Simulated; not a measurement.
# MoSi2, response to strain

Consider MoSi2 (space group I4/mmm, No. 139; a = 3.217 Å, c = 7.875 Å; relaxed with 0.1 eV smearing). Axes: x, y, z lie along a, b, c of the conventional cell.

Strains are applied to the cell and any free atomic positions relax.

Computed with plane-wave PAW DFT at the PBE level (unnamed code 420 eV), spin-orbit coupling left out.

Notes on the quantities. energy relative to the base: free energy F; pressure: mean of the normal stresses, compression positive.

```tsv
change	energy relative to the base	shortest interatomic distance	pressure
base	0 meV/atom	259.7 pm	0.0 GPa
tensor shear ε_xz = +0.57 %	+1.1 meV/atom	259.7 pm	0.0 GPa
tensor shear ε_xz = +1.14 %	+4.3 meV/atom	259.8 pm	0.1 GPa
tensor shear ε_xz = +0.86 %	+2.4 meV/atom	259.8 pm	0.1 GPa
tensor shear ε_xz = +0.29 %	+0.3 meV/atom	259.7 pm	0.0 GPa
tensor shear ε_xz = +1.71 %	+9.6 meV/atom	259.5 pm	0.3 GPa
tensor shear ε_xz = +1.43 %	+6.7 meV/atom	259.7 pm	0.2 GPa
```

No phonon test of stability was made. All final runs are without spin polarisation.
